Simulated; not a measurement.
A 96-atom cell of Er on the Al site in wurtzite AlN, charge −1, off equilibrium (a step of a relaxation). Level of theory: PBE, PAW (plane waves to 420 eV). 2×2×2 shifted k-points, spin-polarised from a moment of 2 μB. The relaxation began from the geometry relaxed at the charge before, with small random moves. Other starts of this defect can end lower.

```
96
Lattice="9.391 0.000 0.000 0.000 10.844 0.000 0.000 0.000 10.036" Properties=species:S:1:pos:R:3 pbc="T T T"
Er    -0.005     1.815     4.967
Al    -0.009     3.657     2.451
Al     1.604     0.873     2.462
Al     1.587     4.581     5.021
N     -0.004     1.813     1.913
N     -0.001     3.895     4.303
N      1.779     0.753     4.294
N      1.597     4.537     1.877
Al     0.005     1.809    10.013
Al     0.002     3.626     7.580
Al     1.595     0.875     7.565
Al     1.584     4.532    10.026
N      0.000     1.821     7.180
N      0.003     3.646     9.471
N      1.589     0.883     9.479
N      1.578     4.534     6.917
Al    -0.002     7.215     5.008
Al     0.000     9.033     2.504
Al     1.572     6.330     2.507
Al     1.587     9.902     4.997
N      0.000     7.221     1.910
N      0.000     9.040     4.415
N      1.594     6.362     4.420
N      1.570     9.899     1.884
Al     0.000     7.230    10.033
Al    -0.002     9.041     7.503
Al     1.565     6.334     7.520
Al     1.569     9.915    10.020
N      0.003     7.232     6.921
N      0.004     9.026     9.421
N      1.567     6.335     9.430
N      1.566     9.941     6.931
Al     3.151     1.804     4.990
Al     3.131     3.612     2.494
Al     4.698     0.906     2.513
Al     4.694     4.504     5.009
N      3.155     1.822     1.883
N      3.141     3.618     4.420
N      4.691     0.910     4.420
N      4.698     4.514     1.901
Al     3.144     1.814    10.024
Al     3.126     3.603     7.503
Al     4.693     0.896     7.519
Al     4.694     4.512    10.022
N      3.132     1.810     6.941
N      3.129     3.612     9.419
N      4.694     0.894     9.425
N      4.694     4.510     6.921
Al     3.157     7.226     5.017
Al     3.136     9.029     2.505
Al     4.696     6.314     2.501
Al     4.701     9.942     5.000
N      3.140     7.230     1.901
N      3.163     8.996     4.420
N      4.694     6.300     4.416
N      4.696     9.942     1.911
Al     3.136     7.226    10.033
Al     3.145     9.023     7.519
Al     4.698     6.309     7.525
Al     4.694     9.938    10.037
N      3.143     7.224     6.929
N      3.141     9.024     9.430
N      4.697     6.318     9.437
N      4.698     9.941     6.920
Al     6.243     1.790     5.021
Al     6.263     3.610     2.486
Al     7.788     0.867     2.429
Al     7.800     4.564     4.984
N      6.245     1.815     1.879
N      6.271     3.630     4.423
N      7.603     0.740     4.316
N      7.799     4.535     1.878
Al     6.246     1.810    10.017
Al     6.271     3.616     7.506
Al     7.809     0.886     7.586
Al     7.813     4.534    10.019
N      6.269     1.802     6.938
N      6.257     3.613     9.418
N      7.805     0.882     9.474
N      7.811     4.536     6.946
Al     6.234     7.217     5.019
Al     6.258     9.028     2.507
Al     7.819     6.330     2.506
Al     7.803     9.900     4.995
N      6.254     7.230     1.901
N      6.230     8.996     4.418
N      7.800     6.369     4.414
N      7.825     9.903     1.882
Al     6.256     7.223    10.030
Al     6.246     9.029     7.522
Al     7.824     6.335     7.519
Al     7.822     9.911    10.018
N      6.250     7.223     6.933
N      6.250     9.031     9.430
N      7.824     6.345     9.434
N      7.833     9.928     6.932
```

Problem. Which atoms (counted from 1) feel the largest forces, and how much energy is released by the end of this relaxation?

Solution. 
| atom | Fx | Fy | Fz | size (eV/Å) |
|---|---|---|---|---|
| Al11 | -0.50 | 0.54 | 0.03 | 0.74 |
| Al4 | -0.36 | -0.45 | -0.45 | 0.73 |
| Al67 | 0.01 | 0.12 | 0.68 | 0.69 |
| N71 | -0.20 | 0.34 | -0.51 | 0.64 |
| Al68 | 0.52 | 0.03 | 0.37 | 0.63 |
| N13 | 0.10 | -0.43 | 0.42 | 0.61 |
Relaxation lowers the energy by 0.13 eV.
